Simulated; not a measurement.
Start of a relaxation of Au-slab on MoS2 (a run towards one local minimum of the spacing) (MoS2 trigonal-prismatic (1H); layers strained to one cell):

```xyz
57
Lattice="8.3447 0.0000 0.0000 -4.1723 7.2267 0.0000 0.0000 0.0000 31.1210" Properties=species:S:1:pos:R:3 pbc="T T T"
S      1.7881     0.3441     9.0000
S      1.1921     3.4413     9.0000
S      0.5960     6.5384     9.0000
S      4.1723     2.4089     9.0000
S      3.5763     5.5060     9.0000
S      7.1526     1.3765     9.0000
S     -1.7881     4.4737     9.0000
Mo     0.5960     1.7206    10.5600
Mo     0.0000     4.8178    10.5600
Mo     3.5763     0.6883    10.5600
Mo     2.9802     3.7854    10.5600
Mo     2.3842     6.8826    10.5600
Mo     5.9605     2.7530    10.5600
Mo    -2.9802     5.8502    10.5600
S      1.7881     0.3441    12.1200
S      1.1921     3.4413    12.1200
S      0.5960     6.5384    12.1200
S      4.1723     2.4089    12.1200
S      3.5763     5.5060    12.1200
S      7.1526     1.3765    12.1200
S     -1.7881     4.4737    12.1200
Au     0.0000     0.0000    15.0200
Au    -1.3908     2.4089    15.0200
Au    -2.7815     4.8178    15.0200
Au     2.7816     0.0000    15.0200
Au     1.3908     2.4089    15.0200
Au     0.0000     4.8178    15.0200
Au     5.5631     0.0000    15.0200
Au     4.1723     2.4089    15.0200
Au     2.7816     4.8178    15.0200
Au     0.0000     1.6059    17.3871
Au    -1.3908     4.0148    17.3871
Au    -2.7816     6.4237    17.3871
Au     2.7816     1.6059    17.3871
Au     1.3908     4.0148    17.3871
Au     0.0000     6.4237    17.3871
Au     5.5631     1.6059    17.3871
Au     4.1723     4.0148    17.3871
Au     2.7815     6.4237    17.3871
Au     1.3908     0.8030    19.7543
Au     0.0000     3.2119    19.7543
Au    -1.3908     5.6208    19.7543
Au     4.1723     0.8030    19.7543
Au     2.7816     3.2119    19.7543
Au     1.3908     5.6208    19.7543
Au     6.9539     0.8030    19.7543
Au     5.5631     3.2119    19.7543
Au     4.1723     5.6208    19.7543
Au     0.0000     0.0000    22.1214
Au    -1.3908     2.4089    22.1214
Au    -2.7815     4.8178    22.1214
Au     2.7816     0.0000    22.1214
Au     1.3908     2.4089    22.1214
Au     0.0000     4.8178    22.1214
Au     5.5631     0.0000    22.1214
Au     4.1723     2.4089    22.1214
Au     2.7816     4.8178    22.1214
```

Computed with PBE+D3(BJ) (plane waves to 420 eV, PAW). No spin–orbit coupling; the runs are not spin-polarised. Its k-point mesh 5×5×1, Fermi–Dirac width 0.05 eV. A dipole correction is on.

Held fixed: the whole cell; x and y of atoms 40, 41, 42, 43, 44, 45, 46, 47, 48, 49, 50, 51, 52, 53, 54, 55, 56, 57 are held; free forces relaxed under 0.02 eV/Å.

### Question
What does it relax into, and how much energy is released?

### Answer
The energy falls by 1.422 eV, and the end has space group P3, which the start had and the run cannot lower; the largest move of an atom within the cell is 0.337 Å (Au54).

```xyz
57
Lattice="8.3447 0.0000 0.0000 -4.1723 7.2267 0.0000 0.0000 0.0000 31.1210" Properties=species:S:1:pos:R:3 pbc="T T T"
S      1.7908     0.3431     8.8906
S      1.1890     3.4425     8.8941
S      0.5965     6.5352     8.8941
S      4.1723     2.4089     8.8929
S      3.5741     5.5043     8.8906
S      7.1521     1.3793     8.8906
S     -1.7856     4.4757     8.8941
Mo     0.5973     1.7182    10.4584
Mo     0.0000     4.8178    10.4659
Mo     3.5787     0.6868    10.4604
Mo     2.9778     3.7841    10.4604
Mo     2.3857     6.8849    10.4584
Mo     5.9605     2.7558    10.4604
Mo    -2.9830     5.8503    10.4584
S      1.7920     0.3373    12.0251
S      1.1940     3.4298    12.0278
S      0.6050     6.5458    12.0278
S      4.1723     2.4089    12.0244
S      3.5684     5.5061    12.0251
S      7.1566     1.3833    12.0251
S     -1.7990     4.4777    12.0278
Au     0.0000     0.0000    14.8704
Au    -1.3818     2.3991    14.8384
Au    -2.7746     4.8088    14.8362
Au     2.7686    -0.0029    14.8384
Au     1.3951     2.4194    14.8362
Au     0.0000     4.8178    14.9097
Au     5.5518    -0.0015    14.8362
Au     4.1723     2.4089    14.7395
Au     2.7855     4.8304    14.8384
Au     0.0026     1.6085    17.3935
Au    -1.3911     4.0105    17.4069
Au    -2.7807     6.4202    17.3935
Au     2.7846     1.6091    17.3495
Au     1.3946     4.0167    17.4069
Au    -0.0036     6.4261    17.4069
Au     5.5588     1.6070    17.3495
Au     4.1736     4.0105    17.3495
Au     2.7780     6.4247    17.3935
Au     1.3908     0.8030    19.8522
Au     0.0000     3.2119    19.8774
Au    -1.3908     5.6208    19.8774
Au     4.1723     0.8030    19.8433
Au     2.7816     3.2119    19.8433
Au     1.3908     5.6208    19.8774
Au     6.9539     0.8030    19.8522
Au     5.5631     3.2119    19.8433
Au     4.1723     5.6208    19.8522
Au     0.0000     0.0000    22.4317
Au    -1.3908     2.4089    22.4385
Au    -2.7816     4.8178    22.4382
Au     2.7816     0.0000    22.4385
Au     1.3908     2.4089    22.4382
Au     0.0000     4.8178    22.4583
Au     5.5631     0.0000    22.4382
Au     4.1723     2.4089    22.4209
Au     2.7816     4.8178    22.4385
```
